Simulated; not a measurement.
Short convergence ladders for Co (Fm-3m, 1 atom in the cell)

```yaml
crystal:
  lattice:
    - [0.00000, 1.76544, 1.76544]
    - [1.76544, 0.00000, 1.76544]
    - [1.76544, 1.76544, 0.00000]
  atoms:
    - { symbol: Co, position: [0.00000, 0.00000, 0.00000], spin: 3.0 }
```
(The spins are starting values, not results.)

Base method: PBE (plane waves, PAW).

Base settings: basis.ecutwfc = 420 eV; kpoints.mp_grid.grid = 16 16 16; hamiltonian.xc = pbe; hamiltonian.pseudopotentials = {kind: paw} (the program's default PAW files); magnetization.spin_polarized = true; scf.occupations.method = gaussian; scf.occupations.width = 0.1 eV.

The count of work is k-points × plane waves × bands × iterations; it is no time. 

**The cutoff for other potential files**

Level: DFT, PBE, plane waves, harder PAW files (source: dft).

In this ladder: hamiltonian.pseudopotentials = {kind: paw, source: dft}.

The second cell is the first with its lattice scaled by 0.98.

The mesh stays at the base's, so the ladder's end is converged at best in this setting alone.

The first pressure column holds the program's estimate of the finite-basis (Pulay) stress, which hides part of the cutoff error; the other is without it.

Only quantities that move along the ladder and can be compared are tabulated.

| basis.ecutwfc | free energy less the last step's (meV/atom) | energy of the compressed cell less the first (meV/atom) | pressure (GPa) | pressure without the Pulay estimate (GPa) | net moment (μB/atom) | count of work / last |
|---|---|---|---|---|---|---|
| 405 eV | 8116.45 | 12.60 | -3.00 | -594.77 | 1.714 | 0.094 |
| 495 eV | 1414.27 | 45.09 | -0.79 | -133.24 | 1.620 | 0.17 |
| 630 eV | 95.41 | 17.36 | -2.11 | -14.98 | 1.639 | 0.24 |
| 765 eV | 2.97 | 17.52 | -2.18 | -2.78 | 1.635 | 0.28 |
| 900 eV | 0.39 | 17.46 | -2.18 | -2.19 | 1.635 | 0.34 |
| 1080 eV | 0.26 | 17.45 | -2.19 | -2.19 | 1.635 | 0.47 |
| 1350 eV | 0.12 | 17.45 | -2.19 | -2.19 | 1.635 | 0.65 |
| 1800 eV | 0.00 | 17.45 | -2.19 | -2.19 | 1.635 | 1.0 |

Coarsest basis.ecutwfc that holds the energy of the compressed cell less the first within 0.2 meV/atom of the last step, with all finer ones: 630 eV, at 0.24 of the last step's count of work; the step before is off by 28 meV/atom.

Coarsest basis.ecutwfc that holds the free energy within 1 meV/atom of the last step, with all finer ones: 900 eV, at 0.34 of the last step's count of work; the step before is off by 3.0 meV/atom.

Coarsest basis.ecutwfc that holds the pressure without the Pulay estimate within 0.5 GPa of the last step, with all finer ones: 900 eV, at 0.34 of the last step's count of work; the step before is off by 0.59 GPa.

The energy difference between the two cells stays within 1 meV/atom of the last step's from 630 eV on, the total only from 900 eV on: much of the error is common to both cells and cancels.

At the lowest cutoff the pressure without the Pulay estimate lies 593 GPa under the last step's, the usual sign of Pulay stress in an incomplete plane-wave basis.

**The density cutoff**

The second cell is the first with its lattice scaled by 0.98.

The mesh stays at the base's, so the ladder's end is converged at best in this setting alone.

Only quantities that move along the ladder and can be compared are tabulated.

```tsv
basis.ecutrho_ratio	free energy less the last step's (meV/atom)	energy of the compressed cell less the first (meV/atom)	pressure (GPa)
2	-12.19	12.19	-0.95
3	-0.24	17.78	-2.11
4	0.00	17.78	-2.13
5	0.00	17.78	-2.13
6	0.00	17.78	-2.13
8	0.00	17.78	-2.13
10	0.00	17.78	-2.13
12	0.00	17.78	-2.13
16	0.00	17.78	-2.13
```

Coarsest basis.ecutrho_ratio that holds the free energy within 5 meV/atom of the last step, with all finer ones: 3; the step before is off by 12 meV/atom.

Coarsest basis.ecutrho_ratio that holds the energy of the compressed cell less the first within 0.2 meV/atom of the last step, with all finer ones: 3; the step before is off by 5.6 meV/atom.

Coarsest basis.ecutrho_ratio that holds the pressure within 0.5 GPa of the last step, with all finer ones: 3; the step before is off by 1.2 GPa.

On the base run: the starting cell comes from a database of computed structures (which also holds hypothetical and non-ambient phases and stackings), without a prior relaxation at this level. Its lattice was rescaled by up to half a per cent. With one magnetic atom in the cell only a parallel order is possible.

Keys are those of the program.
